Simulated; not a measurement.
A run: ZnInGaO4 with a change (biaxial strain +0.69 %, plane normal [001], relaxed out of plane); r2SCAN (PAW, no spin-orbit coupling), earlier PAW set.

Input:

Input:
```yaml
crystal:
  lattice:
    - [3.3338580423, 0, 0]
    - [1.6669290212, 2.8872057573, 0]
    - [1.6669290212, -0.9624019191, 8.557789375]
  atoms:
    - { symbol: In, position: [0.0061350114, 0.9969324943, 0.9907974829] }
    - { symbol: Ga, position: [0.5742042616, 0.2128978692, 0.6386936076] }
    - { symbol: Zn, position: [0.4374704304, 0.7812647848, 0.3437943544] }
    - { symbol: O, position: [0.7269672348, 0.1365163826, 0.4095491478] }
    - { symbol: O, position: [0.2420707106, 0.8789646447, 0.6368939341] }
    - { symbol: O, position: [0.4227583144, 0.2886208428, 0.8658625284] }
    - { symbol: O, position: [0.5903940368, 0.7048029816, 0.1144089448] }
basis: { ecutwfc: 500, ecutrho_ratio: 4, xc_grid: 3, fft_grid_basis: typed }
kpoints: { mp_grid: { grid: [12, 12, 12] } }
hamiltonian:
  xc: r2scan
  dispersion: none
  pseudopotentials: { paw: { folder: ./paw }, kind: paw }
scf: { occupations: { method: fermi_dirac, width: 0.05 } }
relax: { f_tol: 0.005, max_steps: 50, cell: { stress_tol: 0.01, fix: [a, b, gamma] } }
output: { forces: true, stress: true }
checkpoint: { write: state.ck, write_every: 1000 }
```

Output (explanatory and most iteration lines left out):

```
Relaxation: its limit of steps is 50 (relax.max_steps)
Pseudopotential: In, paw, valence charge 13
Pseudopotential: Ga, paw, valence charge 13
Pseudopotential: Zn, paw, valence charge 12
Pseudopotential: O, paw, valence charge 6
Crystal: 7 atoms, lattice volume = 82.373 Å³
Basis set: ecut = 500 eV, 2053 PW (Γ), exchange–correlation on 75×75×192 points (27 copies of the dense FFT grid, shifted against one another)
Bands: 38, of which v1, the nominal top of the filled ones, is band 31 counted from 1 (30 counted from 0)
Symmetry: 6 space group operations
Space group: R3m (ITA 160), of the structure as read, at distance tolerance 4.4e-5 Å
k-points: 189 of 1728 (time reversal used)
Functional: x = r2scan, c = r2scan; τ floored in thin density (d = 2e-4 eV/Å³)
SCF iter   1: F=—  HF=-15006.252602 eV  |F-HF|=—  |Δ(HF+E_count)|=         —  Δρ=1.09e-1  dr2=5.78e0  dr2_τ=3.07e-1  ethr=3.10e-3  ⟨swp⟩=6.0  Hψ=29349  notcnv=0
SCF iter   2: F=—  HF=-15005.066225 eV  |F-HF|=—  |Δ(HF+E_count)|=    1.19e0  Δρ=4.49e-2  dr2=1.10e0  dr2_τ=3.70e-2  ethr=3.10e-3  ⟨swp⟩=3.0  Hψ=15189  notcnv=0  defer=382
SCF 1 converged in 11 iterations: F = -15004.899560 eV  dr2 = 7.13e-8
relax step   1: F+E_penalty+E_count = -15004.89956010 eV  Δ(F+E_penalty+E_count) = +0.000e0 eV  max|allowed force component| = 1.450e-1 eV/Å  Δτ_max = 0.0000 Å  P = -1.841 GPa  Ω = 82.373 Å³  fix = [a, b, gamma]  reactions: a -2.548, b -2.548 GPa  (11 SCF iters, dr2 threshold 1.00e-7 eV, accepted)
[... steps on the carried basis left out ...]
relax step   6: F+E_penalty+E_count = -15004.90162821 eV  Δ(F+E_penalty+E_count) = -5.761e-6 eV  max|allowed force component| = 3.159e-3 eV/Å  Δτ_max = 0.0007 Å  P = -1.277 GPa  Ω = 82.110 Å³  energy of the carried Pulay correction = +2.054e-4 eV  fix = [a, b, gamma]  reactions: a -1.921, b -1.921 GPa  (6 SCF iters, dr2 threshold 5.06e-9 eV, accepted)
Crystal: 7 atoms, lattice volume = 82.110 Å³
SCF iter   1: F=—  HF=-15004.901426 eV  |F-HF|=—  |Δ(HF+E_count)|=         —  Δρ=1.41e-5  dr2=2.76e-8  dr2_τ=4.97e-8  ethr=1.57e-7  ⟨swp⟩=3.0  Hψ=50632  notcnv=0
SCF iter   2: F=—  HF=-15004.901425 eV  |F-HF|=—  |Δ(HF+E_count)|=   9.26e-7  Δρ=8.20e-6  dr2=1.27e-8  dr2_τ=3.93e-9  ethr=4.45e-11  ⟨swp⟩=2.8  Hψ=14194  notcnv=0
SCF 7 converged in 7 iterations: F = -15004.901425 eV  dr2 = 1.19e-12
SCF converged after 7 iterations
Free energy (F): -15004.901425 eV
Internal energy: -15004.901425 eV  (E = F + TS)
E sigma→0 (E₀):  -15004.901425 eV
Fermi energy:    8.976607 eV
--- Forces (eV/Å), atoms counted from 1 ---
  atom   1  In     0.00000000    -0.00000000     0.00099576
  atom   2  Ga     0.00000000     0.00000000     0.00168542
  atom   3  Zn     0.00000000     0.00000000     0.00049662
  atom   4  O     -0.00000000     0.00000000    -0.00037434
  atom   5  O      0.00000000    -0.00000000     0.00042486
  atom   6  O      0.00000000    -0.00000000     0.00021754
  atom   7  O     -0.00000000     0.00000000    -0.00310914
--- Stress (GPa, compression-positive) ---
       -1.920031       0.000000       0.000000
        0.000000      -1.920031      -0.000000
        0.000000      -0.000000       0.009800
  P = ⅓ Tr σ = -1.2768 GPa (-12.768 kbar)
--- Relaxed structure (6 steps of the walk, 6 accepted, 1 SCFs on fresh bases) ---
  cell:  # Å, volume = 82.1101 Å³
    - [3.3338580423329924, -2.8867586833940037e-11, -1.2985699720245705e-11]
    - [1.6669290211914962, 2.887205757256994, -6.492841814784561e-12]
    - [1.6669290211913896, -0.9624019191049097, 8.530450579055803]
  atoms:
    - { symbol: In, position: [0.00598603216330007, 0.9970069839183502, 0.9910209517550502] }
    - { symbol: Ga, position: [0.5742414972832278, 0.21287925135838626, 0.6386377540751587] }
    - { symbol: Zn, position: [0.43667556110379596, 0.7816622194481021, 0.3449866583443061] }
    - { symbol: O, position: [0.7275074231402292, 0.13624628842988543, 0.40873886528965625] }
    - { symbol: O, position: [0.24243266176600842, 0.8787836691169959, 0.6363510073509875] }
    - { symbol: O, position: [0.42242468715555825, 0.288787656422221, 0.8663629692666629] }
    - { symbol: O, position: [0.5907321373878813, 0.7046339313060594, 0.1139017939181781] }
```

No phonon test of stability was made. The cell was made from an ordered model of ZnInGaO4 (space group R3m, No. 160; in the real crystal, R-3m, Ga and Zn share one site at random) by this change: biaxial strain +0.69 %, plane normal [001], relaxed out of plane.
